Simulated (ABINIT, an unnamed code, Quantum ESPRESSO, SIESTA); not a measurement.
One structure in several programs: Te (P3_121, 3 atoms in the cell)

Self-consistent single point.

```xyz
3
Lattice="2.2572 -3.9096 0.0000 2.2572 3.9096 0.0000 0.0000 0.0000 6.0023" Properties=species:S:1:pos:R:3 pbc="T T T"
Te     0.5936     1.0282     4.0016
Te     3.3271     0.0000     0.0000
Te     0.5936    -1.0282     2.0008
```

Shared settings, as the unnamed code writes them: kpoints.mp_grid.grid = 5 5 3; magnetization.spin_orbit = true; scf.occupations.method = fermi_dirac; scf.occupations.width = 0.05 eV. Potentials and cutoffs stand in the table.

```tsv
code	model	pressure (GPa)	largest force (eV/Å)	gap on the mesh (eV)	cutoff
Quantum ESPRESSO	PBE, spin-orbit coupling, PseudoDojo fully relativistic norm-conserving (PBE) pseudopotentials	0.52	0.157	0.699	80 Ry
unnamed code	PBE with spin-orbit coupling, default PAW files	0.51	0.143	–	default
ABINIT	PBE, spin-orbit coupling, PAW (JTH v2.0 PBE PAW)	0.56	0.215	0.700	40 Ry
SIESTA	GGA PBE with spin-orbit coupling, numerical atomic orbitals DZP, PseudoDojo PBE fully relativistic norm-conserving potentials (rewritten from UPF to PSML)	–	0.785	0.682	grid 300 Ry
```

A dash marks a value that a program does not give, or that is left out as unsure.

No gap is tabulated for the unnamed code: it is not read from that output, or partly filled or unconverged empty levels leave it unsure.

Gaps are read on the mesh, which misses the zone corner H. Tellurium's band edges lie near H, so these values are well above the true gap at this level and serve only to compare the programs.

The spread over the programs that give each value: pressure within 0.05 GPa; largest force within 0.642 eV/Å; gap on the mesh within 0.018 eV.

SIESTA uses small atom-centred bases, whose incompleteness enters pressures, forces and empty levels differently from a plane-wave cutoff. The unnamed code's pressure is given at a fixed set of plane waves, as the other plane-wave codes print theirs. In the force vectors, SIESTA (by 0.628) lies more than 0.08 eV/Å from the median of the plane-wave programs.

The shared mesh is coarse (it stands for a supercell whose shortest vector is 18 Å), so the values are not converged in it.

The starting cell has typed, rounded lattice constants, without a prior relaxation at this level. Its lattice was rescaled by a random factor within 2.5 % of one.

Keys are those of the unnamed code.
